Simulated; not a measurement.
**Response to strain in Cu**

The parent structure is Cu in the fcc (Cu type) structure (space group Fm-3m, No. 225; a = 3.6299 Å; relaxed with 0.1 eV smearing). Axes: x, y, z lie along the cube axes.

Strains are applied to the cell and any free atomic positions relax; under biaxial strain the out-of-plane vector relaxes too.

Calculations: Kohn–Sham DFT with the PBE functional, run with PAW and 420 eV plane waves, spin-orbit coupling left out.

| biaxial strain, plane normal [111], relaxed out of plane (%) | out-of-plane strain (%) |
|---|---|
| 0 | 0.00 |
| 0.42 | -0.31 |
| 0.83 | ? |
| 1.25 | -0.91 |
| 1.67 | -1.22 |
| 2.08 | -1.52 |
| 2.5 | -1.83 |

Fit ε⊥ = −νε + γε² (strains in %) to the rows shown and predict the withheld row.

Least squares on the printed values gives ν = 0.73 (the biaxial Poisson response) and γ = -0.002 (largest residual 0.00 %); this predicts -0.61 %, and the run gives -0.61 %, in agreement.

No phonon test of stability was made. All final runs are without spin polarisation.
